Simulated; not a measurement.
A self-consistent single point of RhS2 (Pa-3, 12 atoms in the cell) with the unnamed code.

Method: LDA (PW92), default PAW files made with PBE (plane waves; the unnamed code).

```
CELL_PARAMETERS angstrom
      5.46306     0.00000     0.00000
      0.00000     5.46306     0.00000
      0.00000     0.00000     5.46306
ATOMIC_POSITIONS crystal
  Rh 0.00000 0.00000 0.00000
  Rh 0.50000 0.00000 0.50000
  Rh 0.50000 0.50000 0.00000
  Rh 0.00000 0.50000 0.50000
  S  0.38400 0.38400 0.38400
  S  0.11600 0.61600 0.88400
  S  0.88400 0.11600 0.61600
  S  0.61600 0.88400 0.11600
  S  0.61600 0.61600 0.61600
  S  0.88400 0.38400 0.11600
  S  0.11600 0.88400 0.38400
  S  0.38400 0.11600 0.88400
```

Reference input (self-consistent single point, DFT, LDA (PW92), plane waves, default PAW files made with PBE): kpoints.mp_grid.grid = 5 5 5; hamiltonian.xc = lda; hamiltonian.pseudopotentials = {kind: paw} (the program's default PAW files); scf.occupations.method = cold; scf.occupations.width = 0.2 eV. This run's input differs from it in these lines:

Unnamed-code input:
```diff
@@ -25,3 +25,3 @@
 scf:
-  occupations: { method: cold, width: 0.2 }
+  occupations: { method: cold, width: 0.025 }
 output:
```

Log, with long lists cut:

```
SCF iter   1: F=—  HF=-32076.598201 eV  |F-HF|=—  |Δ(HF+E_count)|=         —  Δρ=7.14e-3  dr2=2.63e-2  ethr=1.77e-3  ⟨swp⟩=6.7  Hψ=3018  notcnv=0  defer=5
all-band conjugate gradients solve this SCF's bands
preconditioner: auto → Kerker (q_TF=auto, 2.578 Å⁻¹)
SCF iter   2: F=—  HF=-32076.594588 eV  |F-HF|=—  |Δ(HF+E_count)|=   3.61e-3  S|Δr|=    0.00e0  Δρ=3.90e-3  dr2=7.98e-3  ethr=2.27e-5  ⟨swp⟩=2.5  Hψ=1322  notcnv=0  defer=22
SCF iter   3: F=—  HF=-32076.592747 eV  |F-HF|=—  |Δ(HF+E_count)|=   1.84e-3  S|Δr|=    0.00e0  Δρ=5.21e-4  dr2=3.32e-4  ethr=6.88e-6  ⟨swp⟩=2.0  Hψ=1380  notcnv=0  defer=22
SCF iter   4: F=—  HF=-32076.592691 eV  |F-HF|=—  |Δ(HF+E_count)|=   5.55e-5  S|Δr|=    0.00e0  Δρ=1.28e-4  dr2=2.02e-5  ethr=2.86e-7  ⟨swp⟩=2.4  Hψ=1098  notcnv=0  defer=22
SCF iter   5: F=—  HF=-32076.592691 eV  |F-HF|=—  |Δ(HF+E_count)|=   1.48e-7  S|Δr|=    0.00e0  Δρ=3.56e-5  dr2=2.19e-6  ethr=1.74e-8  ⟨swp⟩=2.9  Hψ=1346  notcnv=0  defer=22
SCF iter   6: F=-32076.592691 eV  HF=-32076.592691 eV  |F-HF|=2.83e-8  |Δ(HF+E_count)|=   2.66e-7  S|Δr|=    0.00e0  Δρ=7.16e-6  dr2=7.95e-8  ethr=8.62e-11  ⟨swp⟩=8.7  Hψ=3648  notcnv=0
SCF 1 converged in 6 iterations: F = -32076.592691 eV  dr2 = 7.95e-8
Stability not checked (fill_not_monotonic)
Free energy (F): -32076.592691 eV
Internal energy: -32076.591975 eV  (E = F + TS)
E sigma→0 (E₀):  -32076.592452 eV
Entropy (-TS):   -0.000717 eV (-0.060 meV/atom)
Fermi energy:    16.414904 eV
--- Forces (eV/Å), atoms counted from 1 ---
  atom   1  Rh     0.00000000    -0.00000000    -0.00000000
  atom   2  Rh     0.00000000    -0.00000000    -0.00000000
  atom   3  Rh     0.00000000     0.00000000     0.00000000
  atom   4  Rh     0.00000000     0.00000000     0.00000000
   [... lines left out ...]
  atom  12  S     -0.07054601     0.07054601    -0.07054601
--- Stress (GPa, compression-positive) ---
       18.996742       0.000000       0.000000
        0.000000      18.996742       0.000000
        0.000000       0.000000      18.996742
  P = ⅓ Tr σ = 18.9967 GPa (189.967 kbar)
  The stress holds the Pulay correction. Without it, at fixed plane waves, as pw.x and ABINIT print it: P = 18.9345 GPa
```

The run converged in 6 iterations. Against the reference run the free energy goes up by 2.9 meV/atom, the pressure goes from 18.58 to 19.00 GPa and the largest force goes from 0.202 to 0.122 eV/Å. RhS2 is a metal in both runs, and a 5 × 5 × 5 mesh is coarse for a width of 0.025 eV, so these shifts can hold k-mesh error as well as the effect of the smearing. Only a denser mesh would tell the two apart.

The starting cell comes from a database of published, mostly measured structures (it also holds non-ambient and calculated ones), without a prior relaxation at this level. Its lattice was rescaled by a random factor within 2.5 % of one. Spin polarisation is off. With a pressure of about 19 GPa the cell is away from its equilibrium volume at this level. The unnamed code's pressure includes its estimate of the finite-basis (Pulay) stress.
